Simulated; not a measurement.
# alpha cristobalite (1 0 0) on rock-salt SrO (1 1 0) (film strained to the substrate, started from cuts of the bulks and a machine-learned relaxation; slabs O16Sr16 and Si12O24, both on their formulas)

A periodic stack without vacuum, alpha cristobalite (1 0 0) on rock-salt SrO (1 1 0) (film strained to the substrate, started from cuts of the bulks and a machine-learned relaxation; slabs O16Sr16 and Si12O24, both on their formulas): substrate slab O16Sr16, film Si12O24, surface cells [[0, 2], [-1, 0]] and [[0, 1], [-1, 0]], film strained by +2.2 and +3.5 %, outermost planes OSr/OSr and O/O as cut, which need not be the usual terminations.

The start was prepared with a machine-learned potential, and the result is one local minimum, with the in-plane cell held and forces under 0.04 eV/Å; the film can end far from its bulk form.

All values below come from PBE (plane waves to 420 eV, PAW). Scalar-relativistic, without spin–orbit coupling; the runs are not spin-polarised; PBE gaps are too small against experiment. Its k-point mesh 3×5×1, Fermi–Dirac width 0.05 eV.

| Quantity | Result |
|---|---|
| interface area | 38.2 Å² |
| period | 29.99 Å |
| heights between the nearest atoms of the two slabs at the two interfaces | 0.91 and 0.92 Å |
| Si–Sr contacts across the interfaces within 1.22 times the sum of covalent radii | 6, mean 3.34 Å |
| O–Sr contacts across the interfaces within 1.22 times the sum of covalent radii | 6, mean 2.49 Å |
| O–Si contacts across the interfaces within 1.22 times the sum of covalent radii | 2, mean 1.64 Å |

```yaml
crystal:
  lattice:
    - [7.34720, -0.00007, 0.00255]
    - [0.00006, 5.19475, -0.07331]
    - [1.85408, 0.41406, 29.99189]
  atoms:
    - { symbol: O, position: [0.60124, 0.12664, 0.00532] }
    - { symbol: O, position: [0.02546, 0.14292, 0.04029] }
    - { symbol: O, position: [0.27145, 0.63316, 0.08479] }
    - { symbol: O, position: [0.74577, 0.63404, 0.08442] }
    - { symbol: O, position: [0.99513, 0.13181, 0.14948] }
    - { symbol: O, position: [0.49291, 0.13359, 0.14976] }
    - { symbol: O, position: [0.73122, 0.63290, 0.20812] }
    - { symbol: O, position: [0.22585, 0.63276, 0.20842] }
    - { symbol: O, position: [0.46510, 0.13291, 0.27156] }
    - { symbol: O, position: [0.95972, 0.13295, 0.27180] }
    - { symbol: O, position: [0.19870, 0.63431, 0.33023] }
    - { symbol: O, position: [0.69813, 0.63195, 0.33048] }
    - { symbol: O, position: [0.94310, 0.13391, 0.39509] }
    - { symbol: O, position: [0.41732, 0.13499, 0.39562] }
    - { symbol: O, position: [0.67509, 0.64665, 0.43968] }
    - { symbol: O, position: [0.23377, 0.62664, 0.47481] }
    - { symbol: Sr, position: [0.24849, 0.13247, 0.08906] }
    - { symbol: Sr, position: [0.76328, 0.13277, 0.08458] }
    - { symbol: Sr, position: [0.51927, 0.63083, 0.02600] }
    - { symbol: Sr, position: [0.02566, 0.63152, 0.02462] }
    - { symbol: Sr, position: [0.72816, 0.13285, 0.20913] }
    - { symbol: Sr, position: [0.22858, 0.13282, 0.20983] }
    - { symbol: Sr, position: [0.99139, 0.63228, 0.14767] }
    - { symbol: Sr, position: [0.49428, 0.63315, 0.14830] }
    - { symbol: Sr, position: [0.19790, 0.13354, 0.33182] }
    - { symbol: Sr, position: [0.69485, 0.13246, 0.33213] }
    - { symbol: Sr, position: [0.46269, 0.63289, 0.27094] }
    - { symbol: Sr, position: [0.96314, 0.63298, 0.27001] }
    - { symbol: Sr, position: [0.66710, 0.13127, 0.45550] }
    - { symbol: Sr, position: [0.16127, 0.13137, 0.45394] }
    - { symbol: Sr, position: [0.92191, 0.63291, 0.39071] }
    - { symbol: Sr, position: [0.43491, 0.63326, 0.39552] }
    - { symbol: Si, position: [0.70141, 0.12940, 0.62597] }
    - { symbol: Si, position: [0.22461, 0.66269, 0.52912] }
    - { symbol: Si, position: [0.46576, 0.63018, 0.60607] }
    - { symbol: Si, position: [0.99890, 0.16995, 0.54944] }
    - { symbol: O, position: [0.88928, 0.08661, 0.59546] }
    - { symbol: O, position: [0.55241, 0.91116, 0.61564] }
    - { symbol: O, position: [0.41828, 0.61241, 0.55331] }
    - { symbol: O, position: [0.61462, 0.40965, 0.61609] }
    - { symbol: O, position: [0.07976, 0.46293, 0.55429] }
    - { symbol: O, position: [0.89092, 0.15131, 0.50526] }
    - { symbol: O, position: [0.17723, 0.97042, 0.54041] }
    - { symbol: O, position: [0.27929, 0.59659, 0.63807] }
    - { symbol: Si, position: [0.66554, 0.11900, 0.79099] }
    - { symbol: Si, position: [0.19132, 0.61886, 0.68918] }
    - { symbol: Si, position: [0.41995, 0.61971, 0.77274] }
    - { symbol: Si, position: [0.93626, 0.11949, 0.70736] }
    - { symbol: O, position: [0.85281, 0.10107, 0.75882] }
    - { symbol: O, position: [0.52436, 0.88840, 0.78144] }
    - { symbol: O, position: [0.36286, 0.60427, 0.72123] }
    - { symbol: O, position: [0.55909, 0.38828, 0.78346] }
    - { symbol: O, position: [0.04657, 0.38740, 0.69927] }
    - { symbol: O, position: [0.75851, 0.10861, 0.67728] }
    - { symbol: O, position: [0.07975, 0.88731, 0.69626] }
    - { symbol: O, position: [0.22687, 0.60488, 0.80274] }
    - { symbol: Si, position: [0.61943, 0.16122, 0.95099] }
    - { symbol: Si, position: [0.14455, 0.62829, 0.85409] }
    - { symbol: Si, position: [0.40417, 0.66783, 0.93055] }
    - { symbol: Si, position: [0.89889, 0.12928, 0.87402] }
    - { symbol: O, position: [0.82518, 0.10934, 0.92680] }
    - { symbol: O, position: [0.48691, 0.96117, 0.92603] }
    - { symbol: O, position: [0.31761, 0.58701, 0.88443] }
    - { symbol: O, position: [0.57827, 0.46855, 0.93935] }
    - { symbol: O, position: [0.99058, 0.41049, 0.86491] }
    - { symbol: O, position: [0.72822, 0.09837, 0.84207] }
    - { symbol: O, position: [0.05258, 0.90889, 0.86355] }
    - { symbol: O, position: [0.27414, 0.64729, 0.97475] }
```
